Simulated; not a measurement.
Subject: the energy of configuration A over configuration B. The value is E(A) − E(B).

Cell A: a slab of Al (fcc, Fm-3m) cut along (111), 37 atoms, hexagonal cell of 8.57 Å (63.6 Å²), symmetry Cm within 0.02 Å, 7.8 Å thick under 15 Å of vacuum, in-plane vectors held at the crystal's; planes from bottom to top: Al9 × 4 | O; added, foreign or displaced atoms, above the top plane: O bound to 3 Al at 1.87 Å; spin state with PBE: run without spin, k-point mesh 5×5×1.
```
Al36O
1.0
    8.57249     0.00000     0.00000
    4.28625     7.42399     0.00000
    0.00000     0.00000    22.99941
Al O
36 1
Direct
  0.99732   0.99732   0.34653
  0.33103   0.99716   0.34548
  0.66451   0.99732   0.34647
  0.99716   0.33103   0.34548
  0.33097   0.33097   0.34547
  0.66343   0.33211   0.34554
  0.99732   0.66451   0.34647
  0.33211   0.66343   0.34554
  0.66344   0.66344   0.34551
  0.10762   0.10762   0.44732
  0.44358   0.10756   0.44732
  0.77441   0.10980   0.44858
  0.10756   0.44358   0.44732
  0.44195   0.44195   0.44651
  0.77459   0.44196   0.44646
  0.10980   0.77441   0.44858
  0.44196   0.77459   0.44646
  0.77436   0.77436   0.44856
  0.88402   0.22118   0.54783
  0.21935   0.21935   0.54588
  0.55269   0.22127   0.54787
  0.88404   0.55260   0.54780
  0.22127   0.55269   0.54787
  0.55269   0.55269   0.54321
  0.88590   0.88590   0.55011
  0.22118   0.88402   0.54783
  0.55260   0.88404   0.54780
  0.99799   0.99799   0.65128
  0.32799   0.00123   0.64726
  0.66129   0.99775   0.65132
  0.00123   0.32799   0.64726
  0.32793   0.32793   0.64728
  0.66716   0.32263   0.65166
  0.99775   0.66129   0.65132
  0.32263   0.66716   0.65166
  0.66697   0.66697   0.65157
  0.55220   0.55220   0.68501
```

Cell B: a slab of Al (fcc, Fm-3m) cut along (111), 37 atoms, hexagonal cell of 8.57 Å (63.6 Å²), symmetry P3m1 within 0.02 Å, 7.8 Å thick under 16 Å of vacuum, in-plane vectors held at the crystal's; planes from bottom to top: Al9 × 4 | O; added, foreign or displaced atoms, above the top plane: O bound to 3 Al at 1.87 Å; spin state with PBE: run without spin, k-point mesh 5×5×1.
```
CELL_PARAMETERS angstrom
      8.57249     0.00000     0.00000
      4.28625     7.42399     0.00000
      0.00000     0.00000    24.19678
ATOMIC_POSITIONS crystal
  Al 0.99966 0.99966 0.33184
  Al 0.33402 0.99966 0.33184
  Al 0.66649 0.00036 0.33146
  Al 0.99966 0.33402 0.33184
  Al 0.33441 0.33441 0.33173
  Al 0.66450 0.33441 0.33173
  Al 0.00036 0.66649 0.33146
  Al 0.33441 0.66450 0.33173
  Al 0.66649 0.66649 0.33146
  Al 0.11111 0.11111 0.42928
  Al 0.44424 0.11257 0.42841
  Al 0.77652 0.11257 0.42841
  Al 0.11257 0.44424 0.42841
  Al 0.44444 0.44444 0.42809
  Al 0.77652 0.44424 0.42841
  Al 0.11257 0.77652 0.42841
  Al 0.44424 0.77652 0.42841
  Al 0.77778 0.77778 0.42818
  Al 0.88830 0.22252 0.52355
  Al 0.22252 0.22252 0.52355
  Al 0.55550 0.22233 0.52314
  Al 0.88941 0.55450 0.52210
  Al 0.22233 0.55550 0.52314
  Al 0.55550 0.55550 0.52314
  Al 0.88941 0.88941 0.52210
  Al 0.22252 0.88830 0.52355
  Al 0.55450 0.88941 0.52210
  Al 0.99980 0.99980 0.62097
  Al 0.33374 0.99980 0.62097
  Al 0.66782 0.99769 0.61706
  Al 0.99980 0.33374 0.62097
  Al 0.32987 0.32987 0.62135
  Al 0.67359 0.32987 0.62135
  Al 0.99769 0.66782 0.61706
  Al 0.32987 0.67359 0.62135
  Al 0.66782 0.66782 0.61706
  O  0.44444 0.44444 0.65303
```

All numbers come from an electronic-structure code, plane waves with PAW, the program's default PAW set, cutoff 420 eV, 500 eV for r2SCAN. The structures are at rest with PBE, within the held lattices; other levels are single points on them. Neutral cells; Fermi-Dirac smearing of at most 0.10 eV in the solids, energies taken to zero width. The lattices are those relaxed with PBE, so at other levels the solids can be strained, which adds to the spread. Both cells are relaxed on a coarser mesh (3×3×1) till forces fall under 0.03 eV/Å, cell B from a start prepared with the learned potential CHGNet, cell A without such preparation. A dispersion term (D3(BJ), or D4 for r2SCAN) was computed beside these levels and is taken off wherever the name lacks it. No zero-point or thermal terms. The structures are the rest points that the relaxations reached, not proven lowest. Values are for these cell sizes. Cell A has symmetry Cm within 0.02 Å and got no random move, so less symmetric positions, which may lie lower, weren't tried. Cell B has symmetry P3m1 within 0.02 Å and got no random move, so less symmetric positions, which may lie lower, weren't tried.

Question: Predict the value from r2SCAN.

Answer: 0.41 eV for A less B, so B lies lower.

Question: List the value at the remaining levels and say how far they part.

Answer: 
```csv
Functional,value (eV),less r2SCAN
PBE,0.34,-0.07
```

The levels shown span 0.07 eV, from PBE (0.34) to r2SCAN (0.41).
